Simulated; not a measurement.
# Unnamed-code run on LiNiS₂ (P2/c, 8 atoms in the cell): self-consistent single point

Method of the run: PBEsol, PAW files made with PBE (plane waves; the unnamed code).

This input was run:

Unnamed-code input:
```yaml
crystal:
  lattice:
    - [5.772621, 0.000000, 0.000000]
    - [0.000000, 3.433781, 0.000000]
    - [-0.008285, 0.000000, 5.948266]
  atoms:
    - { symbol: Li, position: [0.500000, 0.257850, 0.750000] }
    - { symbol: Li, position: [0.500000, 0.742150, 0.250000] }
    - { symbol: Ni, position: [0.000000, 0.746240, 0.250000] }
    - { symbol: Ni, position: [0.000000, 0.253760, 0.750000] }
    - { symbol: S, position: [0.211310, 0.246670, 0.418690] }
    - { symbol: S, position: [0.788690, 0.753330, 0.581310] }
    - { symbol: S, position: [0.788690, 0.246670, 0.081310] }
    - { symbol: S, position: [0.211310, 0.753330, 0.918690] }
basis:
  ecutwfc: 420.0
kpoints:
  mp_grid:
    grid: [4, 7, 4]
hamiltonian:
  xc: pbesol
  pseudopotentials:
    paw: { folder: ./paw }
    kind: paw
scf:
  occupations:
    method: gaussian
    width: 0.136
output:
  forces: true
  eigenvalues: true
  stress: true
```

Log, with long lists cut:

```
WARN dft: RAYON_NUM_THREADS=1 ignored (pool sized by the plan → 1); use --threads N
Pseudopotentials: kind: paw
Pseudopotential: Li, paw, valence charge 3
Pseudopotential: Ni, paw, valence charge 18
Pseudopotential: S, paw, valence charge 6
Crystal: 8 atoms, lattice volume = 117.906 Å³
Basis set: ecut = 420 eV, 2279 PW (Γ), exchange–correlation on 80×48×80 points (8 copies of the dense FFT grid, shifted against one another)
Bands: 41, of which v1, the nominal top of the filled ones, is band 33 counted from 1 (32 counted from 0)
Symmetry: 4 space group operations
Space group: P2/c (ITA 13), of the structure as read, at distance tolerance 4.9e-5 Å
k-points: 40 of 112
PAW frozen core: Ni, regenerated for the run's functional, and the local potential with it
PAW frozen core: S, regenerated for the run's functional, and the local potential with it
Initial density: superposition of atomic densities (chi_scale 0.1, normalization cell, long waves kept (reshape's long-wave potential 0.01 eV rms))
Initial wavefunctions: pseudopotential atomic-orbital guess
Eigensolver: davidson
Functional: x = pbesol(κ = 0.804, μ = 0.12345679012345678), c = pbesol(β = 0.046)
SCF iter   1: F=—  HF=-15568.862248 eV  |F-HF|=—  |Δ(HF+E_count)|=         —  Δρ=2.42e-1  dr2=5.77e1  ethr=3.10e-3  ⟨swp⟩=8.2  Hψ=7484  notcnv=0  defer=15
all-band conjugate gradients solve this SCF's bands
preconditioner: auto → Kerker (q_TF=auto, 2.477 Å⁻¹)
SCF iter   2: F=—  HF=-15562.066241 eV  |F-HF|=—  |Δ(HF+E_count)|=    6.80e0  Δρ=7.09e-2  dr2=2.06e0  ethr=3.10e-3  ⟨swp⟩=3.9  Hψ=4249  notcnv=0  defer=58
SCF iter   3: F=—  HF=-15561.218328 eV  |F-HF|=—  |Δ(HF+E_count)|=   8.48e-1  Δρ=2.74e-2  dr2=1.35e0  ethr=3.10e-3  ⟨swp⟩=2.2  Hψ=3483  notcnv=0  defer=49
SCF iter   4: F=—  HF=-15561.040833 eV  |F-HF|=—  |Δ(HF+E_count)|=   1.77e-1  Δρ=1.44e-2  dr2=1.14e-1  ethr=2.05e-3  ⟨swp⟩=2.1  Hψ=2215  notcnv=0  defer=49
SCF iter   5: F=—  HF=-15561.057157 eV  |F-HF|=—  |Δ(HF+E_count)|=   1.63e-2  Δρ=6.52e-3  dr2=8.35e-2  ethr=1.73e-4  ⟨swp⟩=2.7  Hψ=3239  notcnv=0  defer=49
SCF iter   6: F=—  HF=-15561.048666 eV  |F-HF|=—  |Δ(HF+E_count)|=   8.49e-3  Δρ=4.28e-3  dr2=3.13e-2  ethr=1.27e-4  ⟨swp⟩=1.0  Hψ=1590  notcnv=0  defer=49
SCF iter   7: F=—  HF=-15561.044728 eV  |F-HF|=—  |Δ(HF+E_count)|=   3.94e-3  Δρ=8.48e-4  dr2=6.64e-4  ethr=4.74e-5  ⟨swp⟩=1.1  Hψ=1596  notcnv=0  defer=49
SCF iter   8: F=—  HF=-15561.044751 eV  |F-HF|=—  |Δ(HF+E_count)|=   2.27e-5  Δρ=4.32e-4  dr2=2.01e-4  ethr=1.01e-6  ⟨swp⟩=3.1  Hψ=2721  notcnv=0  defer=49
SCF iter   9: F=—  HF=-15561.044739 eV  |F-HF|=—  |Δ(HF+E_count)|=   1.17e-5  Δρ=1.15e-4  dr2=1.33e-5  ethr=3.05e-7  ⟨swp⟩=1.3  Hψ=1615  notcnv=0  defer=49
SCF iter  10: F=—  HF=-15561.044684 eV  |F-HF|=—  |Δ(HF+E_count)|=   5.49e-5  Δρ=1.61e-5  dr2=3.01e-7  ethr=2.01e-8  ⟨swp⟩=1.9  Hψ=2244  notcnv=0  defer=49
SCF iter  11: F=-15561.044684 eV  HF=-15561.044684 eV  |F-HF|=3.20e-8  |Δ(HF+E_count)|=   2.67e-8  Δρ=5.58e-6  dr2=6.45e-8  ethr=1.52e-10  ⟨swp⟩=13.1  Hψ=8736  notcnv=0
SCF 1 converged in 11 iterations: F = -15561.044684 eV  dr2 = 6.45e-8
SCF converged after 11 iterations
Free energy (F): -15561.044684 eV
Harris-Foulkes:  -15561.044684 eV  (|F-HF|=3.20e-8)
Internal energy: -15560.982510 eV  (E = F + TS)
E sigma→0 (E₀):  -15561.013597 eV
Entropy (-TS):   -0.062174 eV (-7.772 meV/atom)
Fermi energy:    8.461749 eV
--- Per-component energies (eV) ---
  E_band       = -1033.549941
  E_kinetic    = 1131.388074
  E_local      = -10556.429133  (includes V_loc(G=0)·N_el)
  E_nonlocal   = -132.369141
  E_hartree    = 5212.606660
  E_xc         = -594.000867
  E_vxc        = -644.102020  (∫ρ·V_xc dr)
  E_paw        = -5653.984547  (= ΣΔE_a)
  E_vpaw       = -1257.237467  (= ΣTr[D̂ρ^β])
  E_aug_tail   = 0.002248  (compensation charges beyond the density's cutoff)
  E_ewald      = -4968.838180
  E_core_change = 0.642376  (= ΣΔE_core)
  E_smearing   = -0.062174  (= −TS)
  E_closure    = 0.000000  (closes the sum)
  Σ components = -15561.044684   (vs F -15561.044684, Δ=0.00e0)
--- Forces (eV/Å), atoms counted from 1 ---
  atom   1  Li     0.00000000    -0.02005764    -0.00000000
  atom   2  Li     0.00000000     0.02005764     0.00000000
  atom   3  Ni     0.00000000     0.02050750     0.00000000
  atom   4  Ni     0.00000000    -0.02050750    -0.00000000
  atom   5  S     -0.34971525     0.02849971    -0.06400232
  atom   6  S      0.34971525    -0.02849971     0.06400232
  atom   7  S      0.34971525     0.02849971     0.06400232
  atom   8  S     -0.34971525    -0.02849971    -0.06400232
  max |Σ_I F_I| component: 0.00e0 eV/Å
--- Stress (GPa, compression-positive) ---
       -4.255603      -0.000000      -0.220705
       -0.000000      -4.717345       0.000000
       -0.220705       0.000000      -4.615439
  P = ⅓ Tr σ = -4.5295 GPa (-45.295 kbar)
  The stress holds the Pulay correction. Without it, at fixed plane waves, as pw.x and ABINIT print it: P = -4.5632 GPa
--- Band table (eV; the first three rows and the last of 40) ---
  k-point 0: bands = ["-95.1337", "-95.1335", "-55.6886", "-55.6851", "-55.6781", "-55.6771", "-55.6556", "-55.6552", "-36.8153", "-36.8115", "-6.4135", "-4.5975", "-4.4127", "-4.1530", "1.9060", "2.2046", "3.2346", "4.1439", "4.1640", "4.4838", [...]
  k-point 1: bands = ["-95.1337", "-95.1336", "-55.6881", "-55.6856", "-55.6779", "-55.6773", "-55.6556", "-55.6553", "-36.8148", "-36.8121", "-6.2349", "-5.0566", "-4.3352", "-4.0587", "2.3817", "2.3995", "3.3217", "3.8811", "3.9013", "4.2158", [...]
  k-point 2: bands = ["-95.1336", "-95.1336", "-55.6869", "-55.6869", "-55.6776", "-55.6776", "-55.6554", "-55.6554", "-36.8134", "-36.8134", "-5.7363", "-5.7363", "-4.1591", "-4.1591", "2.8549", "2.8549", "3.3597", "3.3597", "4.3388", "4.3388", [...]
  k-point 39: bands = ["-95.1335", "-95.1335", "-55.6869", "-55.6869", "-55.6797", "-55.6797", "-55.6552", "-55.6552", "-36.8116", "-36.8116", "-4.5779", "-4.5779", "-4.2359", "-4.2359", "1.7792", "1.7792", "2.9036", "2.9036", "4.3613", "4.3613", [...]
```

The run converged in 11 iterations.

The starting cell comes from a database of computed structures (which also holds hypothetical and non-ambient phases and stackings), without a prior relaxation at this level. Its lattice was rescaled by a random factor within 2.5 % of one. Spin polarisation is off, so a magnetic state, if there is one, cannot be reached. With a pressure of about -5 GPa the cell is away from its equilibrium volume at this level. The unnamed code's pressure includes its estimate of the finite-basis (Pulay) stress.
